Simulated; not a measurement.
**Response to strain in CaO**

Start from CaO in the rock salt structure (space group Fm-3m, No. 225; a = 4.767 Å). Axes: x, y, z lie along the cube axes.

Strains are applied to the cell and any free atomic positions relax; under biaxial strain the out-of-plane vector relaxes too.

All numbers come from DFT with PBEsol, PAW potentials and a 420 eV plane-wave cutoff, no SOC.

Notes on the quantities. energy relative to the base: free energy F.

```json
[
 {"biaxial strain, plane normal [111], relaxed out of plane (%)": "0", "energy relative to the base (meV/atom)": "0.0"},
 {"biaxial strain, plane normal [111], relaxed out of plane (%)": "0.42", "energy relative to the base (meV/atom)": "0.3"},
 {"biaxial strain, plane normal [111], relaxed out of plane (%)": "0.83", "energy relative to the base (meV/atom)": "1.4"},
 {"biaxial strain, plane normal [111], relaxed out of plane (%)": "1.25", "energy relative to the base (meV/atom)": "3.1"},
 {"biaxial strain, plane normal [111], relaxed out of plane (%)": "1.67", "energy relative to the base (meV/atom)": "?"},
 {"biaxial strain, plane normal [111], relaxed out of plane (%)": "2.08", "energy relative to the base (meV/atom)": "8.6"},
 {"biaxial strain, plane normal [111], relaxed out of plane (%)": "2.5", "energy relative to the base (meV/atom)": "12.3"}
]
```

Task: Fit ΔE = Aε² + Bε³ (ε in %) to the rows shown and predict the withheld row.

Result: Least squares on the printed values gives A = 2.03 and B = -0.025 meV/atom (largest residual 0.1 meV/atom); this predicts 5.6 meV/atom, and the run gives 5.6 meV/atom, in agreement.

No phonon test of stability was made.
